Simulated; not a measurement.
Consider Ti in the hcp (Mg type) structure (space group P6_3/mmc, No. 194; a = 2.940 Å, c = 4.654 Å; relaxed with 0.1 eV smearing). Axes: x lies along a and z along c of the hexagonal cell.

The values are results of PBE (plane waves to 420 eV, PAW, no spin-orbit coupling), not measurements.

One change was made to it. Results:

| quantity | base | after |
|---|---|---|
| energy relative to the base (free energy F) | 0 meV/atom | +1.2 meV/atom |
| space group | P6_3/mmc (No. 194) | Cmcm (No. 63) |
| volume per atom | 17.42 Å³ | 17.22 Å³ |

What was done to the base?
A) strain tensor (xx, yy, zz, yz, xz, xy) = (−2.24, +0.50, +0.19, −0.45, +0.49, −0.34) %
B) uniaxial strain ε_yy = −1.14 %
C) isotropic strain +0.76 %
D) biaxial strain −1.05 %, plane normal [001]

B, uniaxial strain ε_yy = −1.14 %. For comparison, the energy relative to the base in the other runs: strain tensor (xx, yy, zz, yz, xz, xy) = (−2.24, +0.50, +0.19, −0.45, +0.49, −0.34) % gives +3.9 meV/atom; isotropic strain +0.76 % gives +3.1 meV/atom.

Relaxations can't break the symmetry they start with, and stability was not tested. Run without spin polarisation: Ti.

The program is an electronic-structure code.
